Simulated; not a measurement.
A computed series for TiO2: response to strain

The parent structure is TiO₂ in the rutile structure (space group P4_2/mnm, No. 136; a = 4.591 Å, c = 2.939 Å). Axes: x, y, z lie along a, b, c of the conventional cell.

Strains are applied to the cell and any free atomic positions relax.

Computed with PBEsol (PAW; 420 eV plane waves; spin-orbit coupling left out).

Candidates:
(a) uniaxial strain ε_zz = −3.00 %
(b) uniaxial strain ε_zz = −1.20 %
(c) uniaxial strain ε_zz = −1.80 %
(d) uniaxial strain ε_zz = −0.60 %

Notes on the quantities. energy relative to the base: free energy F.

Question: Order them by energy relative to the base, lowest first.

Answer: (d) uniaxial strain ε_zz = −0.60 % (+0.6 meV/atom), (b) uniaxial strain ε_zz = −1.20 % (+2.4 meV/atom), (c) uniaxial strain ε_zz = −1.80 % (+5.4 meV/atom), (a) uniaxial strain ε_zz = −3.00 % (+15 meV/atom)

Whether these cells are dynamically stable was not tested. All final runs are without spin polarisation.
